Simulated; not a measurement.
**Thickness series in InAs**

The reference is InAs in the zinc blende structure (space group F-43m, No. 216; a = 6.186 Å). Axes: x, y, z lie along the cube axes.

Free-standing slabs (2 atom(s) a layer) normal to [110] with 15 Å of vacuum; in-plane cell held at bulk.

Level of theory: Kohn–Sham DFT with the PBE functional, run with PAW and 420 eV plane waves, spin-orbit coupling left out.

Computed cases, in order: 1 layer; 2 layers; 3 layers; 4 layers; 5 layers; 6 layers; 7 layers.

Question: Between which two neighbouring cases does the band gap open or close?

Answer: Between 1 layer (zero) and 2 layers (1.50 eV). The whole series: 1 layer: zero; 2 layers: 1.50 eV; 3 layers: 0.55 eV; 4 layers: 0.79 eV; 5 layers: 0.58 eV; 6 layers: 0.50 eV; 7 layers: 0.39 eV.

Stability against distortions was not tested. The final runs are not spin-polarised. The zero or small gap of InAs can change with the level of theory.
